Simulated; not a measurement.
## zincblende InP (F-43m) under uniaxial stress along [001]

Cell and atoms are relaxed with PBEsol to each stress (compression positive); bands and masses by PBE with spin-orbit coupling, rigid bands (plane waves, PAW). Strains are changes of length against the unloaded cell.

InP is taken in the cubic space group F-43m (No. 216), the zinc blende structure, Pearson symbol cF8. Conventional cell: a = b = c = 5.878 Å, α = β = γ = 90.00°. In on 4a is surrounded by 4 P at 2.545 Å (tetrahedral). P on 4c is coordinated by 4 In at 2.545 Å (tetrahedral). (Neighbours: up to the widest gap in distance over summed covalent radii, below 1.35, at either atom; cation-cation and far metal-metal contacts left out.)
(The calculation used a cell of 2 atoms; values per cell refer to that cell.)

```json
[
 {"stress (GPa)": "-5.00", "strain [001] (%)": "7.62", "strain [100] (%)": "-2.46", "gap (eV)": "0.284", "mₑ* [001]": "-", "mₑ* [100]": "-", "mₕ* [001]": "0.51", "mₕ* [100]": "0.33"},
 {"stress (GPa)": "-3.00", "strain [001] (%)": "4.78", "strain [100] (%)": "-1.61", "gap (eV)": "0.439", "mₑ* [001]": "0.068", "mₑ* [100]": "0.050", "mₕ* [001]": "0.53", "mₕ* [100]": "0.36"},
 {"stress (GPa)": "-1.00", "strain [001] (%)": "1.70", "strain [100] (%)": "-0.60", "gap (eV)": "0.577", "mₑ* [001]": "0.066", "mₑ* [100]": "0.060", "mₕ* [001]": "0.61", "mₕ* [100]": "0.45"},
 {"stress (GPa)": "0", "strain [001] (%)": "0", "strain [100] (%)": "0", "gap (eV)": "0.641", "mₑ* [001]": "0.064", "mₑ* [100]": "0.064", "mₕ* [001]": "0.57", "mₕ* [100]": "0.57"},
 {"stress (GPa)": "1.00", "strain [001] (%)": "-1.83", "strain [100] (%)": "0.67", "gap (eV)": "0.611", "mₑ* [001]": "0.062", "mₑ* [100]": "0.068", "mₕ* [001]": "0.31", "mₕ* [100]": "0.49"},
 {"stress (GPa)": "3.00", "strain [001] (%)": "-6.24", "strain [100] (%)": "2.38", "gap (eV)": "0.495", "mₑ* [001]": "0.055", "mₑ* [100]": "0.075", "mₕ* [001]": "0.108", "mₕ* [100]": "0.46"},
 {"stress (GPa)": "5.00", "strain [001] (%)": "-13.14", "strain [100] (%)": "5.27", "gap (eV)": "0.312", "mₑ* [001]": "-", "mₑ* [100]": "-", "mₕ* [001]": "0.067", "mₕ* [100]": "0.49"}
]
```

[001] is the direction of the load; [010] strains as [100]. Masses are conductivity masses at 300 K in electron masses.

**Question.** From the two loads next to zero, find the Young modulus and the ratio of transverse to axial strain.

**Answer.** Between -1.00 and 1.00 GPa the strain along [001] changes by -3.53 % and that along [100] by 1.27 %. The modulus is 2.00/0.0353 = 57 GPa and the ratio of the strains 0.36 (PBEsol, atoms relaxed). Along [001] C₁₁ = E(1 − ν)/((1 + ν)(1 − 2ν)) and C₁₂ = C₁₁ν/(1 − ν), which gives C₁₁ ≈ 95 GPa and C₁₂ ≈ 53 GPa.

**Question.** Is the response still linear at the largest tension?

**Answer.** The modulus predicts 8.82 % at -5.00 GPa; the table has 7.62 %, so the crystal is stiffer there.

**Question.** How fast does the gap move on either side of zero load?

**Answer.** Under tension, (0.577 − 0.641) eV over -1.00 GPa = 64 meV/GPa, or about -3.8 eV per unit strain; under compression, (0.495 − 0.641) eV over 3.00 GPa = -49 meV/GPa, or about 2.3 eV per unit strain. The compression slope is a mean over a curved range: the gap is still 0.611 eV at 1.00 GPa, so it falls more slowly near zero load. The two slopes part by 113 meV/GPa; gaps are resolved to about 0.01 eV, which allows 13 meV/GPa, so they differ, even in sign: the gap has a turning point near zero load.

**Question.** Take the carrier density and the relaxation time as fixed, so that ρ ∝ m*. What gauge factor (Δρ/ρ)/ε follows for current along [001] at the loads next to zero?

**Answer.** holes at 1.00 GPa: (0.31/0.57 − 1)/-0.0183 ≈ 25. These are means over a finite load; the small-strain gauge factor differs, most where the load has already emptied the upper valleys or bands. Carriers and loads whose mass moves by under 12 % aren't resolved and aren't listed. The change of shape, which adds a term of order 1 to 2, and that of the scattering between valleys or bands are left out.

Masses are those of dilute carriers in rigid bands with one relaxation time, without polarons. Third decimals of gaps are kept for the arithmetic. Every relaxation keeps the zincblende phase (space group I-4m2 under this load), so a transition, a distortion that breaks the symmetry or fracture can't show.
